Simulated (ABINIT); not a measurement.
A self-consistent single point of Sr3SbN (Pm-3m, 5 atoms in the cell) with ABINIT.

Method of the run: LDA (PW92), norm-conserving pseudopotentials (PseudoDojo nc-sr-04 LDA standard) (plane waves; ABINIT).

```yaml
crystal:
  lattice:
    - [5.19497, 0.00000, 0.00000]
    - [0.00000, 5.19497, 0.00000]
    - [0.00000, 0.00000, 5.19497]
  atoms:
    - { symbol: Sr, position: [0.00000, 0.50000, 0.50000] }
    - { symbol: Sr, position: [0.50000, 0.00000, 0.50000] }
    - { symbol: Sr, position: [0.50000, 0.50000, 0.00000] }
    - { symbol: Sb, position: [0.00000, 0.00000, 0.00000] }
    - { symbol: N, position: [0.50000, 0.50000, 0.50000] }
```

Reference input (self-consistent single point, DFT, PBEsol, plane waves, norm-conserving pseudopotentials (PseudoDojo nc-sr-04 PBEsol standard)): pseudos = [Sr.upf, Sb.upf, N.upf]; ecut = 42 Ha; ixc = -116133; occopt = 3; tsmear = 0.00073499 Ha; ngkpt = 5 5 5; nshiftk = 1; shiftk = 0 0 0; potentials = PseudoDojo nc-sr-04 PBEsol standard; nband = 33; kptopt = 1; nstep = 100. This run's input differs from it in these lines:

```diff
@@ -1,2 +1,2 @@
-# Sr3SbN, PseudoDojo nc-sr-04 PBEsol standard
+# Sr3SbN, PseudoDojo nc-sr-04 LDA standard
 pp_dirpath "./"
@@ -20,3 +20,3 @@
 ecut 42
-ixc -116133
+ixc 7
 occopt 3
```

Its files differ too (potentials: PseudoDojo nc-sr-04 PBEsol standard → PseudoDojo nc-sr-04 LDA standard).

Output, abridged:

```
--- !BeginCycle
solver: {iscf: 7, nstep: 100, nline: 4, wfoptalg: 0, }
tolerances: {toldfe: 1.00E-09, }
...

     iter   Etot(hartree)      deltaE(h)  residm     vres2
 ETOT  1  -202.47861956771    -2.025E+02 8.374E-01 4.487E+03
 ETOT  2  -202.88727908199    -4.087E-01 3.523E-02 7.716E+03
 ETOT  3  -203.97564140633    -1.088E+00 1.703E-02 7.918E+02
 ETOT  4  -204.03681513819    -6.117E-02 4.477E-03 3.779E+02
 ETOT  5  -204.04225573285    -5.441E-03 5.205E-03 1.051E+02
   [... 5 lines left out ...]
 ETOT 11  -204.06983024563    -1.518E-07 1.863E-04 3.698E-05
 ETOT 12  -204.06983025324    -7.616E-09 5.183E-05 1.161E-07
 ETOT 13  -204.06983025328    -3.953E-11 8.630E-05 4.894E-08
 ETOT 14  -204.06983025328     5.087E-12 3.948E-05 2.521E-09
 At SCF step   14, etot is converged :
  for the second time, diff in etot=  5.087E-12 < toldfe=  1.000E-09

 Cartesian components of stress tensor (hartree/bohr^3)
  sigma(1 1)=  1.17529004E-04  sigma(3 2)=  0.00000000E+00
  sigma(2 2)=  1.17529004E-04  sigma(3 1)=  0.00000000E+00
  sigma(3 3)=  1.17529004E-04  sigma(2 1)=  0.00000000E+00

 ----iterations are completed or convergence reached----

 reduced coordinates (array xred) for    5 atoms
       0.000000000000      0.500000000000      0.500000000000
       0.500000000000      0.000000000000      0.500000000000
       0.500000000000      0.500000000000      0.000000000000
       0.000000000000      0.000000000000      0.000000000000
       0.500000000000      0.500000000000      0.500000000000
 cartesian forces (eV/Angstrom) at end:
   [... lines left out ...]
 Fermi (or HOMO) energy (eV) =   6.51111   Average Vxc (eV)=  -9.73125
   [... lines left out ...]
total_energy        : -2.04069830253276E+02
total_energy_eV     : -5.55302248526694E+03
band_energy         : -1.95527327067554E+01
...

-Cartesian components of stress tensor (GPa)         [Pressure= -3.4578E+00 GPa]
- sigma(1 1)=  3.45782211E+00  sigma(3 2)=  0.00000000E+00
- sigma(2 2)=  3.45782211E+00  sigma(3 1)=  0.00000000E+00
- sigma(3 3)=  3.45782211E+00  sigma(2 1)=  0.00000000E+00

 Calculation completed.
```

The run converged in 14 iterations. Against the reference run the pressure goes from -1.73 to -3.46 GPa and the gap on the mesh moves little (0.254 to 0.252 eV).

The starting cell comes from a database of computed structures (which also holds hypothetical and non-ambient phases and stackings), without a prior relaxation at this level. Spin-orbit coupling is off. With a pressure of about -3 GPa the cell is away from its equilibrium volume at this level.

Cost on one core of a shared machine: roughly 2 min.
